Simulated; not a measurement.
Output of an unnamed-code run (abridged):

```
WARN dft: RAYON_NUM_THREADS=1 ignored (pool sized by the plan → 1); use --threads N
Pseudopotentials: kind: paw
Pseudopotential: Cu, paw, valence charge 19
Pseudopotential: I, paw, valence charge 17
Crystal: 2 atoms, lattice volume = 52.026 Å³
Basis set: ecut = 420 eV, 965 PW (Γ), exchange–correlation on 60×60×60 points (8 copies of the dense FFT grid, shifted against one another)
Bands: 22, of which v1, the nominal top of the filled ones, is band 18 counted from 1 (17 counted from 0)
Symmetry: 24 space group operations
Space group: F-43m (ITA 216), of the structure as read, at distance tolerance 3.7e-5 Å
k-points: 47 of 1000 (time reversal used)
PAW frozen core: Cu, regenerated for the run's functional, and the local potential with it
PAW frozen core: I, regenerated for the run's functional, and the local potential with it
Initial density: superposition of atomic densities (chi_scale 0.1, normalization cell, long waves kept (reshape's long-wave potential 0.00 eV rms))
Initial wavefunctions: pseudopotential atomic-orbital guess
Eigensolver: davidson
Functional: x = revpbe(κ = 1.245, μ = 0.2195149727645171), c = pbe(β = 0.06672455060314922)
SCF iter   1: F=—  HF=-14149.563103 eV  |F-HF|=—  |Δ(HF+E_count)|=         —  Δρ=8.83e-2  dr2=3.77e0  ethr=3.10e-3  ⟨swp⟩=6.4  Hψ=5144  notcnv=0
all-band conjugate gradients solve this SCF's bands
preconditioner: auto → none
SCF iter   2: F=—  HF=-14149.908206 eV  |F-HF|=—  |Δ(HF+E_count)|=   3.45e-1  Δρ=1.65e-1  dr2=8.68e0  ethr=3.10e-3  ⟨swp⟩=4.0  Hψ=2913  notcnv=0  recentre
SCF iter   3: F=—  HF=-14148.681386 eV  |F-HF|=—  |Δ(HF+E_count)|=    1.23e0  Δρ=3.33e-2  dr2=5.21e-1  ethr=3.10e-3  ⟨swp⟩=3.0  Hψ=2634  notcnv=0
SCF iter   4: F=—  HF=-14148.584388 eV  |F-HF|=—  |Δ(HF+E_count)|=   9.70e-2  Δρ=1.01e-2  dr2=2.50e-2  ethr=1.45e-3  ⟨swp⟩=2.9  Hψ=1951  notcnv=0
SCF iter   5: F=—  HF=-14148.606679 eV  |F-HF|=—  |Δ(HF+E_count)|=   2.23e-2  Δρ=6.16e-3  dr2=1.31e-2  ethr=6.96e-5  ⟨swp⟩=2.4  Hψ=1895  notcnv=0
SCF iter   6: F=—  HF=-14148.604737 eV  |F-HF|=—  |Δ(HF+E_count)|=   1.94e-3  Δρ=5.14e-4  dr2=1.05e-4  ethr=3.64e-5  ⟨swp⟩=2.3  Hψ=1469  notcnv=0
SCF iter   7: F=—  HF=-14148.604741 eV  |F-HF|=—  |Δ(HF+E_count)|=   4.34e-6  Δρ=4.29e-5  dr2=1.73e-6  ethr=2.92e-7  ⟨swp⟩=2.0  Hψ=1570  notcnv=0
SCF iter   8: F=—  HF=-14148.604743 eV  |F-HF|=—  |Δ(HF+E_count)|=   1.95e-6  Δρ=5.88e-5  dr2=1.11e-6  ethr=4.79e-9  ⟨swp⟩=2.5  Hψ=1691  notcnv=0
SCF iter   9: F=-14148.604743 eV  HF=-14148.604743 eV  |F-HF|=4.10e-8  |Δ(HF+E_count)|=   1.91e-7  Δρ=1.24e-5  dr2=4.85e-8  ethr=2.78e-10  ⟨swp⟩=4.9  Hψ=4885  notcnv=0
SCF 1 converged in 9 iterations: F = -14148.604743 eV  dr2 = 4.85e-8
SCF converged after 9 iterations
Free energy (F): -14148.604743 eV
Harris-Foulkes:  -14148.604743 eV  (|F-HF|=4.10e-8)
Internal energy: -14148.604743 eV  (E = F + TS)
E sigma→0 (E₀):  -14148.604743 eV
Fermi energy:    9.975322 eV
--- Per-component energies (eV) ---
  E_band       = -836.849422
  E_kinetic    = 421.097025
  E_local      = -8093.684102  (includes V_loc(G=0)·N_el)
  E_nonlocal   = 1016.703870
  E_hartree    = 3551.006247
  E_xc         = -175.773717
  E_vxc        = -198.397224  (∫ρ·V_xc dr)
  E_paw        = -6617.693157  (= ΣΔE_a)
  E_vpaw       = -1084.602638  (= ΣTr[D̂ρ^β])
  E_aug_tail   = -0.001422  (compensation charges beyond the density's cutoff)
  E_ewald      = -4250.185791
  E_core_change = -0.073696  (= ΣΔE_core)
  E_smearing   = -0.000000  (= −TS)
  E_closure    = 0.000000  (closes the sum)
  Σ components = -14148.604743   (vs F -14148.604743, Δ=0.00e0)
--- Forces (eV/Å), atoms counted from 1 ---
  atom   1  Cu     0.00000000     0.00000000     0.00000000
  atom   2  I     -0.00000000     0.00000000     0.00000000
  max |Σ_I F_I| component: 1.16e-16 eV/Å
--- Stress (GPa, compression-positive) ---
        5.218846      -0.000000      -0.000000
       -0.000000       5.218846       0.000000
       -0.000000       0.000000       5.218846
  P = ⅓ Tr σ = 5.2188 GPa (52.188 kbar)
  The stress holds the Pulay correction. Without it, at fixed plane waves, as pw.x and ABINIT print it: P = 5.1437 GPa
--- Band table (eV; the first three rows and the last of 47) ---
  k-point 0: bands = ["-102.5796", "-59.9362", "-59.9362", "-59.9362", "-36.6726", "-36.6726", "-36.6726", "-36.6660", "-36.6660", "-5.1396", "5.2861", "5.2861", "5.2861", "7.1397", "7.1397", "9.2665", "9.2665", "9.2665", "10.6731", "14.0823", [...]
  k-point 1: bands = ["-102.5797", "-59.9362", "-59.9362", "-59.9362", "-36.6726", "-36.6726", "-36.6726", "-36.6660", "-36.6660", "-5.0850", "5.0925", "5.2914", "5.2914", "7.1346", "7.1346", "8.7616", "9.1769", "9.1769", "11.1918", "14.0359", [...]
  k-point 2: bands = ["-102.5797", "-59.9362", "-59.9362", "-59.9362", "-36.6726", "-36.6725", "-36.6725", "-36.6660", "-36.6660", "-4.9354", "4.5792", "5.3037", "5.3037", "7.1278", "7.1278", "8.0829", "8.9604", "8.9604", "11.6666", "14.4567", [...]
  k-point 46: bands = ["-102.5797", "-59.9363", "-59.9362", "-59.9362", "-36.6726", "-36.6722", "-36.6718", "-36.6661", "-36.6657", "-4.2584", "3.6800", "4.4649", "5.1128", "7.0745", "7.0790", "7.2346", "7.4402", "7.7915", "13.5596", "13.6849", [...]
```

The structure:

```xyz
2
Lattice="0.0000 2.9630 2.9630 2.9630 0.0000 2.9630 2.9630 2.9630 0.0000" Properties=species:S:1:pos:R:3 pbc="T T T"
Cu     0.0000     0.0000     0.0000
I      1.4815     1.4815     1.4815
```

Task: Write an input that gives this output.

Result: Other spellings and defaults could give the same log, and not every line can be read from it. The input that was run (DFT, revPBE, plane waves, PAW files made with PBE):

Unnamed-code input:
```yaml
crystal:
  lattice:
    - [0.00000000, 2.96298800, 2.96298800]
    - [2.96298800, 0.00000000, 2.96298800]
    - [2.96298800, 2.96298800, 0.00000000]
  atoms:
    - { symbol: Cu, position: [0.00000000, 0.00000000, 0.00000000] }
    - { symbol: I, position: [0.25000000, 0.25000000, 0.25000000] }
basis:
  ecutwfc: 420.0
kpoints:
  mp_grid:
    grid: [10, 10, 10]
hamiltonian:
  xc: revpbe
  pseudopotentials:
    paw: { folder: ./paw }
    kind: paw
scf:
  occupations:
    method: fermi_dirac
    width: 0.01
output:
  forces: true
  eigenvalues: true
  stress: true
```

The starting cell has typed, rounded lattice constants, without a prior relaxation at this level. Its lattice was rescaled by a random factor within 2.5 % of one. Spin-orbit coupling is off. With a pressure of about 5 GPa the cell is away from its equilibrium volume at this level. The unnamed code's pressure includes its estimate of the finite-basis (Pulay) stress.

The unnamed code is an electronic-structure program.
